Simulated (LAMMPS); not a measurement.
MD from the crystal across the composition of ZrO2 (fluorite) with a share x of Zr sites Yb and one O vacancy for every two Yb; each row has its own temperature. The vacancies leave fewer atoms in the cell, which by itself raises the volume per atom. Enthalpies count from separated ions.

All values are model results, not measurements: classical MD, Buckingham potential of Lewis and Catlow, J. Phys. C 18, 1149 (1985), first set, used with rigid ions (no shells), PPPM sums, short-range terms cut at 10 Å, modified for these runs by an r^-4 repulsive force inside the short-range force's maximum, run in LAMMPS.

```json
[
 {"x": "0.08", "volume": "11.605 ± 0.001 Å³/atom", "state": "crystal in place, with slow hops of O within 100 ps", "enthalpy": "-35.9244 ± 0.0005 eV/atom", "T (K)": "1500"},
 {"x": "0.16", "volume": "11.847 ± 0.001 Å³/atom", "state": "crystal in place, with slow hops of O within 100 ps", "enthalpy": "-35.2706 ± 0.0009 eV/atom", "T (K)": "1500"},
 {"x": "0.3", "volume": "12.1982 ± 0.0008 Å³/atom", "state": "crystal in place, with slow hops of O within 100 ps", "enthalpy": "-34.1368 ± 0.0006 eV/atom", "T (K)": "1200"}
]
```

Caution: the potential ionic pair potential lewis1985a is fitted to static crystal properties with a polarisable anion, which is rigid here.

Caution: the random arrangement on this lattice is imposed, and need not be a phase that exists in equilibrium.

States go by the mean squared displacement: a species diffuses where it passes 1.5 Å², still rises and gives D over 1e-6 cm²/s; a crystal has left its structure where atoms lie 0.35 Å off their sites on average or a cubic box changes its shape by 3 %, or the axial ratios of another lie 8 % off the starting cell's, which the potential's own relaxation can also do.

Errors shown are sampling errors alone.
